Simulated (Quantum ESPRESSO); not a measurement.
Several settings converged on RbHO (P2_1/m, 6 atoms in the cell)

```
RbHO
1.0
    4.15150     0.00000     0.00000
    0.00000     4.13542     0.00000
   -1.44840     0.00000     5.74286
Rb H O
2 2 2
Direct
  0.17334   0.25000   0.28828
  0.82666   0.75000   0.71172
  0.47785   0.25000   0.92235
  0.52215   0.75000   0.07765
  0.32904   0.25000   0.76989
  0.67096   0.75000   0.23011
```

Base method: LDA (PZ), GBRV 1.5 ultrasoft (LDA) pseudopotentials (plane waves; Quantum ESPRESSO).

Base settings: ecutwfc = 40 Ry; ecutrho = 200 Ry; occupations = fixed; potentials = {Rb: rb_lda_v1.uspp.F.UPF, H: h_lda_v1.4.uspp.F.UPF, O: o_lda_v1.2.uspp.F.UPF}; K_POINTS = automatic 3 3 2 0 0 0; nbnd = 22; conv_thr = 1e-10 Ry; mixing_beta = 0.7.

The count of work is k-points × plane waves × bands × iterations; it is no time. Core times come from one kind of shared machine, to one figure; runs under 30 s give none.

**Zone-centre phonons against the cutoff**

In this ladder: ph.x.tr2_ph = 1e-14; ph.x.fildyn = dyn.G; ph.x.epsil = true; dynmat.x.fildyn = dyn.G; dynmat.x.asr = crystal. Moved along: ecutrho.

The mesh stays at the base's, so the ladder's end is converged at best in this setting alone.

Frequencies are those of the unrelaxed cell, without the LO-TO term of polar crystals.

Only quantities that move along the ladder and can be compared are tabulated; the gap is left out on so coarse a mesh.

| ecutwfc | highest zone-centre frequency (cm⁻¹) | lowest optical frequency (cm⁻¹) | largest Born charge (mean of the diagonal) (e) | mean ε∞ |
|---|---|---|---|---|
| 20 Ry | 3984.4 | 62.8 | 1.193 | 2.636 |
| 24 Ry | 4037.7 | 33.2 | 1.304 | 2.627 |
| 28 Ry | 4072.9 | 51.8 | 1.376 | 2.617 |
| 40 Ry | 4092.2 | 46.4 | 1.448 | 2.619 |
| 60 Ry | 4089.9 | 46.9 | 1.449 | 2.619 |

Coarsest ecutwfc that holds the mean ε∞ within 0.01 of the last step, with all finer ones: 24 Ry; the step before is off by 0.017.

Coarsest ecutwfc that holds the largest Born charge (mean of the diagonal) within 0.02 e of the last step, with all finer ones: 40 Ry; the step before is off by 0.074 e.

Coarsest ecutwfc that holds the highest zone-centre frequency within 5 cm⁻¹ of the last step, with all finer ones: 40 Ry; the step before is off by 17 cm⁻¹.

**Zone-centre phonons against the SCF threshold**

In this ladder: ph.x.tr2_ph = 1e-14; ph.x.fildyn = dyn.G; ph.x.epsil = true; dynmat.x.fildyn = dyn.G; dynmat.x.asr = crystal.

The mesh stays at the base's, so the ladder's end is converged at best in this setting alone.

Frequencies are those of the unrelaxed cell, without the LO-TO term of polar crystals.

Only quantities that move along the ladder and can be compared are tabulated; the gap is left out on so coarse a mesh.

| conv_thr | highest zone-centre frequency (cm⁻¹) | lowest optical frequency (cm⁻¹) | core time / last (rough) |
|---|---|---|---|
| 7.3e-05 Ry | 4095.0 | 58.1 | 0.9 |
| 7.3e-07 Ry | 4091.3 | 33.0 | 0.9 |
| 7.3e-09 Ry | 4092.2 | 47.3 | 0.9 |
| 7.3e-13 Ry | 4092.2 | 46.6 | 1 |

Coarsest conv_thr that holds the lowest optical frequency within 10 cm⁻¹ of the last step, with all finer ones: 7.3e-09 Ry; the step before is off by 14 cm⁻¹.

Coarsest conv_thr that holds the highest zone-centre frequency within 1 cm⁻¹ of the last step, with all finer ones: 7.3e-07 Ry; the step before is off by 2.8 cm⁻¹.

**The size of a vacancy's supercell**

On RbHO (P2_1/m, 6 atoms in the cell), and larger cells.

In this ladder: occupations = smearing; nbnd = default; smearing = fd; degauss = 0.0036749 Ry.

Steps: 1 x 1 x 1 supercell, one O atom taken out, nothing relaxed; 2 x 1 x 1 supercell, one O atom taken out, nothing relaxed; and so on, with the mesh thinned in proportion.

Only quantities that move along the ladder and can be compared are tabulated.

| atoms | energy of the cell with the vacancy less the whole one (holds the removed atom on the program's zero: only its change counts) (eV) | count of work / last |
|---|---|---|
| 6 | 441.445 | 0.050 |
| 12 | 441.479 | 0.23 |
| 24 | 441.402 | 1.0 |

Smallest size that holds the energy of the cell with the vacancy less the whole one (holds the removed atom on the program's zero: only its change counts) within 0.05 eV: not settled: the last two steps still differ by 0.077 eV, over half the tolerance, so the ladder does not show it.

On the base run: the starting cell comes from a database of computed structures (which also holds hypothetical and non-ambient phases and stackings), without a prior relaxation at this level. Its lattice was rescaled by up to half a per cent. In the base run, forces exceed 1 eV/Å.
